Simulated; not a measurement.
## A computed series for KCl: response to strain

Base system: KCl in the rock salt structure (space group Fm-3m, No. 225; a = 6.3812 Å). Axes: x, y, z lie along the cube axes.

Strains are applied to the cell and any free atomic positions relax; under biaxial strain the out-of-plane vector relaxes too.

Computed with an electronic-structure code, PBE, PAW, cutoff 420 eV, no SOC.

Notes on the quantities. energy relative to the base: free energy F; pressure: mean of the normal stresses, compression positive.

```json
[
 {"case": "base", "electron mass": "0.45 mₑ (at Γ)", "volume per atom": "32.48 Å³", "energy relative to the base": "0 meV/atom", "pressure": "0.00 GPa", "band gap": "5.05 eV"},
 {"case": "biaxial strain −2.44 %, plane normal [001], relaxed out of plane", "electron mass": "0.43 mₑ out of plane, 0.46 mₑ in plane (at Γ)", "volume per atom": "___", "energy relative to the base": "+5.5 meV/atom", "pressure": "0.79 GPa", "band gap": "5.17 eV"},
 {"case": "biaxial strain +1.26 %, plane normal [110], relaxed out of plane", "electron mass": "0.46 mₑ (at Γ)", "volume per atom": "33.00 Å³", "energy relative to the base": "+0.9 meV/atom", "pressure": "-0.24 GPa", "band gap": "4.97 eV"},
 {"case": "biaxial strain +0.34 %, plane normal [111], relaxed out of plane", "electron mass": "0.45 mₑ (at Γ)", "volume per atom": "32.60 Å³", "energy relative to the base": "+0.1 meV/atom", "pressure": "-0.06 GPa", "band gap": "5.03 eV"},
 {"case": "biaxial strain +1.80 %, plane normal [111], relaxed out of plane", "electron mass": "0.46 mₑ (at Γ)", "volume per atom": "33.08 Å³", "energy relative to the base": "+1.6 meV/atom", "pressure": "-0.29 GPa", "band gap": "4.94 eV"},
 {"case": "isotropic strain −5.54 %", "electron mass": "0.43 mₑ (at Γ)", "volume per atom": "27.38 Å³", "energy relative to the base": "+57 meV/atom", "pressure": "4.21 GPa", "band gap": "5.67 eV"},
 {"case": "isotropic strain −5.50 %", "electron mass": "0.43 mₑ (at Γ)", "volume per atom": "27.41 Å³", "energy relative to the base": "+56 meV/atom", "pressure": "4.16 GPa", "band gap": "5.67 eV"},
 {"case": "isotropic strain −2.25 %", "electron mass": "0.44 mₑ (at Γ)", "volume per atom": "30.34 Å³", "energy relative to the base": "___", "pressure": "1.31 GPa", "band gap": "5.28 eV"},
 {"case": "isotropic strain +4.20 %", "electron mass": "0.47 mₑ (at Γ)", "volume per atom": "36.75 Å³", "energy relative to the base": "+22 meV/atom", "pressure": "-1.49 GPa", "band gap": "4.67 eV"},
 {"case": "uniaxial strain ε_zz = +0.99 %", "electron mass": "0.45 mₑ (at Γ)", "volume per atom": "32.80 Å³", "energy relative to the base": "+0.3 meV/atom", "pressure": "-0.15 GPa", "band gap": "5.01 eV"}
]
```

**Question.** What belongs in the blanks?

**Answer.** 
- biaxial strain −2.44 %, plane normal [001], relaxed out of plane, volume per atom: 31.19 Å³
- isotropic strain −2.25 %, energy relative to the base: +8.2 meV/atom

A biaxial case was relaxed in a doubled cell and then solved in the primitive one. Masses are band curvatures over ±0.01 Å⁻¹ around the edge. Whether these cells are dynamically stable was not tested.
